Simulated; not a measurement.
Ga2O3, element substitutions

Consider Ga2O3 (space group Cmcm, No. 63; a = 2.7887 Å, b = 9.2751 Å, c = 7.1494 Å; a cell from a computed database, its experimental status unchecked).

Each row replaces one element on all its sites; cell and atoms are relaxed.

All numbers come from PBEsol (PAW; 420 eV plane waves; without spin-orbit coupling).

| change | band gap | shortest interatomic distance | density |
|---|---|---|---|
| base | 1.48 eV | 3.677 bohr | 6.73 g/cm³ |
| Ga → Zn | 1.23 eV | 2.880 bohr | 5.89 g/cm³ |
| Ga → Cr | zero | 3.625 bohr | ___ |
| Ga → Al | 4.47 eV | ___ | 4.13 g/cm³ |

Q: What belongs in the blanks?

A: 
- Ga → Cr, density: 5.51 g/cm³
- Ga → Al, shortest interatomic distance: 3.532 bohr

Whether these cells are dynamically stable was not tested. As relaxed here, Zn2O3 and Cr2O3 are hypothetical phases, not in the database extracts checked. For Al2O3 in this form, whether it has been made was not checked. No Hubbard U is applied and the magnetic state is the run's own (Cr2O3 ferromagnetic); antiferromagnetic orders, some of which fit in this same cell, were not tried and can change the gap. Zn2O3 kept its space group but changed shape markedly on relaxing, and its oxygen atoms paired up: its shortest distance is an O–O bond, as in a peroxide, while in the other rows it is a metal–oxygen bond.
